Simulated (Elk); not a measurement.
Elk run on Na₂S (Fm-3m, 3 atoms in the cell): self-consistent single point.

Computed with PBE, all-electron FP-LAPW, Elk's shipped species files, APW+lo basis with extra local orbitals (Elk 10.2.4).

The change in words: lattice scaled by 0.98. Reference geometry:
```
Na2S
1.0
    0.00000     3.24916     3.24916
    3.24916     0.00000     3.24916
    3.24916     3.24916     0.00000
Na S
2 1
Direct
  0.25000   0.25000   0.25000
  0.75000   0.75000   0.75000
  0.00000   0.00000   0.00000
```

Reference input (self-consistent single point, DFT, PBE, all-electron FP-LAPW, Elk's shipped species files, APW+lo basis with extra local orbitals): xctype = 20; rgkmax = 8; stype = 0; swidth = 0.0001 Ha; ngridk = 5 5 5; gmaxvr = 14 1/bohr; nxlo = 2; lorbcnd = true; lmaxi = 2; maxscl = 100. This run's input differs from it in these lines:

```diff
@@ -31,3 +31,3 @@
 scale
-  8.68328978
+  8.509624252
```

Log, with long lists cut:

```
│ Self-consistent loop started │
│ Loop number : 1 │
 total energy                :     -729.262087910
│ Loop number : 2 │
 total energy                :     -729.182723173
RMS change in Kohn-Sham potential (target) :   0.9095688470     (  0.1000000000E-05)
Absolute change in total energy (target)   :   0.7936473676E-01 (  0.1000000000E-03)
│ Loop number : 3 │
 total energy                :     -727.855942183
RMS change in Kohn-Sham potential (target) :   0.6735962393     (  0.1000000000E-05)
Absolute change in total energy (target)   :    1.346622174     (  0.1000000000E-03)
│ Loop number : 4 │
   [... lines left out ...]
Absolute change in total energy (target)   :   0.4191545041E-03 (  0.1000000000E-03)
│ Loop number : 13 │
 total energy                :     -724.290219142
RMS change in Kohn-Sham potential (target) :   0.7432833570E-06 (  0.1000000000E-05)
Absolute change in total energy (target)   :   0.1053774927E-03 (  0.1000000000E-03)
│ Loop number : 14 │
 total energy                :     -724.290209588
RMS change in Kohn-Sham potential (target) :   0.1904040234E-06 (  0.1000000000E-05)
Absolute change in total energy (target)   :   0.3589813923E-04 (  0.1000000000E-03)
Convergence targets achieved

│ Loop number : 15 │

Energies :
 Fermi                       :     0.227230022238E-01
 total energy                :     -724.290207896

Density of states at Fermi energy :   0.8541871066E-05
 (states/Hartree/unit cell)

Estimated indirect band gap :   0.1006418549
 from k-point      1 to k-point      1
Estimated direct band gap   :   0.1006418549
 at k-point      1

Charges :
 core                        :    14.00000000
 valence                     :    24.00000000
 interstitial                :    3.275540545
 muffin-tins (core leakage)
  species :    1 (Na)
   atom    1                 :    10.08972807     (  0.2220446049E-15)
   atom    2                 :    10.08972807     (  0.2220446049E-15)
  species :    2 (S)
   atom    1                 :    14.54500331     (  0.6963529083E-04)
 total in muffin-tins        :    34.72445946
 total calculated charge     :    37.99521190
 total charge                :    38.00000000
 error                       :   0.4788102772E-02

│ Self-consistent loop stopped │
```

The run converged in 15 iterations. The count includes the last loop, which Elk runs after its targets are met. Against the reference run the total energy rises by 19.9 meV/atom and the gap on the mesh goes from 2.534 to 2.739 eV.

The starting cell comes from a database of computed structures (which also holds hypothetical and non-ambient phases and stackings), without a prior relaxation at this level. For this run, on top of that: lattice scaled by 0.98. Values depend on the basis (sphere radii, cutoffs, local orbitals), which need not be converged.
